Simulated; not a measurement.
Antifluorite K₂O was calculated with revPBE (plane waves, PAW).

Input file:

Input:
```yaml
crystal:
  lattice:
    - [0.0, 3.3692186458, 3.3692186458]
    - [3.3692186458, 0.0, 3.3692186458]
    - [3.3692186458, 3.3692186458, 0.0]
  atoms:
    - { symbol: K, position: [0.25, 0.25, 0.25] }
    - { symbol: K, position: [0.75, 0.75, 0.75] }
    - { symbol: O, position: [0.0, 0.0, 0.0] }
basis:
  ecutwfc: 520
  ecutrho_ratio: 4
  xc_grid: 2
kpoints:
  mp_grid: { grid: [10, 10, 10] }
hamiltonian:
  xc: revpbe
  dispersion: none
  pseudopotentials: { kind: paw }
scf:
  occupations: { method: fermi_dirac, width: 0.01 }
  convergence: { dr2_threshold: 0.0000000003 }
output:
  forces: true
  stress: true
  eigenvalues: true
```

Problem. How many irreducible k-points, plane waves at Γ does the program set up, and what pressure does the run end with?

Solution. 47 irreducible k-points, 2085 plane waves at Γ; P = -1.18 GPa, so the cell is stretched on average and its volume would shrink at this level.

The run printed, among other lines:

```
Crystal: 3 atoms, lattice volume = 76.492 Å³
Basis set: ecut = 520 eV, 2085 PW (Γ), exchange–correlation on 72×72×72 points (8 copies of the dense FFT grid, shifted against one another)
Bands: 16, of which v1, the nominal top of the filled ones, is band 12 counted from 1 (11 counted from 0)
Symmetry: 48 space group operations
Space group: Fm-3m (ITA 225), of the structure as read, at distance tolerance 4.2e-5 Å
k-points: 47 of 1000
Functional: x = revpbe(κ = 1.245, μ = 0.2195149727645171), c = pbe(β = 0.06672455060314922)
SCF iter   1: F=—  HF=-3650.875577 eV  |F-HF|=—  |Δ(HF+E_count)|=         —  Δρ=6.07e-3  dr2=3.93e-2
SCF iter   2: F=—  HF=-3650.884916 eV  |F-HF|=—  |Δ(HF+E_count)|=   9.34e-3  Δρ=1.06e-2  dr2=8.58e-2
  ...
SCF iter   8: F=—  HF=-3650.870505 eV  |F-HF|=—  |Δ(HF+E_count)|=  5.71e-10  Δρ=7.63e-7  dr2=3.78e-10
SCF iter   9: F=-3650.870505 eV  HF=-3650.870505 eV  |F-HF|=0.00e0  |Δ(HF+E_count)|=  1.32e-11  Δρ=4.68e-8  dr2=1.96e-12
SCF 1 converged in 9 iterations: F = -3650.870505 eV  dr2 = 1.96e-12
SCF converged after 9 iterations
Free energy (F): -3650.870505 eV
Internal energy: -3650.870505 eV  (E = F + TS)
E sigma→0 (E₀):  -3650.870505 eV
Fermi energy:    4.896432 eV
--- Forces (eV/Å), atoms counted from 1 ---
  atom   1  K      0.00000000     0.00000000     0.00000000
  atom   2  K     -0.00000000    -0.00000000    -0.00000000
  atom   3  O     -0.00000000     0.00000000    -0.00000000
--- Stress (GPa, compression-positive) ---
       -1.182223       0.000000       0.000000
        0.000000      -1.182223      -0.000000
        0.000000       0.000000      -1.182223
  P = ⅓ Tr σ = -1.1822 GPa (-11.822 kbar)
```

The cell is one volume of an energy–volume scan, off the minimum.

The PAW data were made under PBE.

Note: the cell was set larger than this level's equilibrium one for the scan, so its size is not revPBE's prediction of the lattice constant.
